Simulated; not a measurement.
The reference is Mo$_{2}$N in the anti-anatase structure (space group I4_1/amd, No. 141; a = 4.254 Å, c = 8.028 Å).

(Cell as relaxed with PBE.)

Levels (PAW, earlier PAW set): PBE (420 eV, no SOC); r2SCAN (500 eV, no spin-orbit coupling).

Each level relaxes its own structure.

```tsv
base	PBE	r2SCAN
volume per atom	12.10 Å³	11.96 Å³
lattice parameter a	4.254 Å	4.255 Å
band gap	zero	zero
```

One thing is altered: cell and atoms relaxed at a pressure of 3 GPa.

```tsv
quantity	PBE	r2SCAN
c/a ratio	1.884	1.860
lattice parameter a	4.242 Å	4.244 Å
```

PBE's c/a ratio lies 0.0235 above r2SCAN's. Neither level is exact; r2SCAN is the comparison here, not a measurement.

Load acts through the strain it causes; cell and atoms are relaxed under it. Whether these cells are dynamically stable was not tested. All final runs are without spin polarisation.
